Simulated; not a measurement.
Take SrO in the rock salt structure (space group Fm-3m, No. 225; a = 5.122 Å) as the base.

The change: Mg takes the place of Sr on all its sites, then cell and atoms are relaxed.

Levels (PAW): PBEsol (420 eV, spin-orbit coupling left out); PBEsol+SOC (420 eV, noncollinear with spin-orbit coupling).

The geometry is relaxed with PBEsol.

* **PBEsol valence-band top at Γ**: 0.00, 0.00, 0.00 eV
* **PBEsol band gap**: 4.62 eV

With PBEsol+SOC at the same geometry, the valence-band top at Γ (three highest Kramers pairs, from the VBM) changes from 0.00, 0.00, 0.00 eV to 0.00, 0.00, -0.04 eV; the hole mass (degenerate bands, along [100]) is 0.52, 2.1 mₑ (at Γ); the band gap drops by 0.01 eV, from 4.62 eV to 4.61 eV. The threefold valence maximum splits by Δso ≈ 38 meV.

Single points use the geometry relaxed with PBEsol. The spin-orbit shifts are approximate. Effective masses come from finite differences of ±0.01 Å⁻¹. No phonon test of stability was made.
